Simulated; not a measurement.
Bare Mo wire along [110], 47 atoms a period

Computed with PBE (plane waves to 420 eV, PAW). Mesh 1×1×14. No spin polarisation, so a magnetic state wasn't tested. Periodic along z alone, with about 11 Å of vacuum beside it. An idealised model, cut from the bulk lattice. It keeps the symmetry and period of its start, so it need not be a minimum against all distortions. Values not marked SOC lack spin–orbit coupling. Buckling under compression is shut out by symmetry and the short period.

| Item | Value |
|---|---|
| period along the axis (47 atoms) | 4.386 Å |
| largest distance between nuclei across the axis | 13.42 Å |
| energy over the bulk Mo | +847 meV/atom |
| PBE gap | none (under 0.01 eV) |
| axial stiffness dF/dε | 385 nN |

```
CELL_PARAMETERS angstrom
     24.50000     0.00000     0.00000
      0.00000    24.00000     0.00000
      0.00000     0.00000     4.38579
ATOMIC_POSITIONS crystal
  Mo 0.23298 0.43781 0.00000
  Mo 0.23039 0.50000 0.50000
  Mo 0.23298 0.56219 0.00000
  Mo 0.32589 0.30771 0.50000
  Mo 0.32056 0.36992 0.00000
  Mo 0.31416 0.43341 0.50000
  Mo 0.31550 0.50000 0.00000
  Mo 0.31416 0.56659 0.50000
  Mo 0.32056 0.63008 0.00000
  Mo 0.32589 0.69229 0.50000
  Mo 0.40840 0.24485 0.50000
  Mo 0.40903 0.30033 0.00000
  Mo 0.40855 0.36909 0.50000
  Mo 0.40807 0.43425 0.00000
  Mo 0.40742 0.50000 0.50000
  Mo 0.40807 0.56575 0.00000
  Mo 0.40855 0.63091 0.50000
  Mo 0.40903 0.69967 0.00000
  Mo 0.40840 0.75515 0.50000
  Mo 0.50000 0.24374 0.00000
  Mo 0.50000 0.30060 0.50000
  Mo 0.50000 0.36951 0.00000
  Mo 0.50000 0.43474 0.50000
  Mo 0.50000 0.50000 0.00000
  Mo 0.50000 0.56526 0.50000
  Mo 0.50000 0.63049 0.00000
  Mo 0.50000 0.69940 0.50000
  Mo 0.50000 0.75626 0.00000
  Mo 0.59160 0.24485 0.50000
  Mo 0.59097 0.30033 0.00000
  Mo 0.59145 0.36909 0.50000
  Mo 0.59193 0.43425 0.00000
  Mo 0.59258 0.50000 0.50000
  Mo 0.59193 0.56575 0.00000
  Mo 0.59145 0.63091 0.50000
  Mo 0.59097 0.69967 0.00000
  Mo 0.59160 0.75515 0.50000
  Mo 0.67411 0.30771 0.50000
  Mo 0.67944 0.36992 0.00000
  Mo 0.68584 0.43341 0.50000
  Mo 0.68450 0.50000 0.00000
  Mo 0.68584 0.56659 0.50000
  Mo 0.67944 0.63008 0.00000
  Mo 0.67411 0.69229 0.50000
  Mo 0.76702 0.43781 0.00000
  Mo 0.76961 0.50000 0.50000
  Mo 0.76702 0.56219 0.00000
```
